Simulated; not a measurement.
```yaml
crystal:
  lattice:
    - [3.09705, 0.00000, 0.00000]
    - [0.00000, 4.37979, 0.00000]
    - [0.00000, 0.00000, 31.10618]
  atoms:
    - { symbol: Si, position: [0.00000, 0.00533, 0.99949] }
    - { symbol: C, position: [0.50000, 0.24275, 0.00031] }
    - { symbol: Si, position: [0.50000, 0.49670, 0.04909] }
    - { symbol: C, position: [0.00000, 0.74607, 0.04837] }
    - { symbol: Si, position: [0.00000, 0.99679, 0.09850] }
    - { symbol: C, position: [0.50000, 0.24669, 0.09882] }
    - { symbol: Si, position: [0.50000, 0.49634, 0.14849] }
    - { symbol: C, position: [0.00000, 0.74642, 0.14831] }
    - { symbol: Si, position: [0.00000, 0.99655, 0.19815] }
    - { symbol: C, position: [0.50000, 0.24651, 0.19825] }
    - { symbol: Si, position: [0.50000, 0.49647, 0.24800] }
    - { symbol: C, position: [0.00000, 0.74648, 0.24795] }
    - { symbol: Si, position: [0.00000, 0.99651, 0.29775] }
    - { symbol: C, position: [0.50000, 0.24649, 0.29777] }
    - { symbol: Si, position: [0.50000, 0.49648, 0.34755] }
    - { symbol: C, position: [0.00000, 0.74648, 0.34753] }
    - { symbol: Si, position: [0.00000, 0.99649, 0.39732] }
    - { symbol: C, position: [0.50000, 0.24648, 0.39733] }
    - { symbol: Si, position: [0.50000, 0.49649, 0.44711] }
    - { symbol: C, position: [0.00000, 0.74648, 0.44710] }
    - { symbol: Si, position: [0.00000, 0.99648, 0.49688] }
    - { symbol: C, position: [0.50000, 0.24648, 0.49690] }
    - { symbol: Si, position: [0.50000, 0.49651, 0.54668] }
    - { symbol: C, position: [0.00000, 0.74649, 0.54665] }
    - { symbol: Si, position: [0.00000, 0.99647, 0.59643] }
    - { symbol: C, position: [0.50000, 0.24648, 0.59648] }
    - { symbol: Si, position: [0.50000, 0.49655, 0.64628] }
    - { symbol: C, position: [0.00000, 0.74651, 0.64618] }
    - { symbol: Si, position: [0.00000, 0.99634, 0.69594] }
    - { symbol: C, position: [0.50000, 0.24642, 0.69612] }
    - { symbol: Si, position: [0.50000, 0.49679, 0.74593] }
    - { symbol: C, position: [0.00000, 0.74669, 0.74561] }
    - { symbol: Si, position: [0.00000, 0.99670, 0.79534] }
    - { symbol: C, position: [0.50000, 0.24607, 0.79606] }
    - { symbol: Si, position: [0.50000, 0.50533, 0.84494] }
    - { symbol: C, position: [0.00000, 0.74275, 0.84412] }
    - { symbol: Ga, position: [0.00000, 0.01589, 0.89525] }
    - { symbol: N, position: [0.50000, 0.29209, 0.89416] }
    - { symbol: Ga, position: [0.50000, 0.51589, 0.94917] }
    - { symbol: N, position: [0.00000, 0.79209, 0.95027] }
```

The numbers are results of PBE (plane waves to 420 eV, PAW), not measurements. Spin–orbit coupling is left out; PBE gaps are too small against experiment. Its k-point mesh 8×6×1, Fermi–Dirac width 0.01 eV.

This cell holds two materials in layers. Name them, and give its gap.

A (110) superlattice of 18 layers of SiC and 2 of GaN (both in the zinc blende type), in-plane lattice that of SiC; the cell holds Si18C18Ga2N2 (GaN held in this type, which need not be the stable form).
| Property | Value |
|---|---|
| strain of bulk GaN held on this lattice, in plane and along the normal | -3.71 %, then +2.31 % |
| PBE gap of the superlattice over the mesh and listed points off it | 1.44 eV |
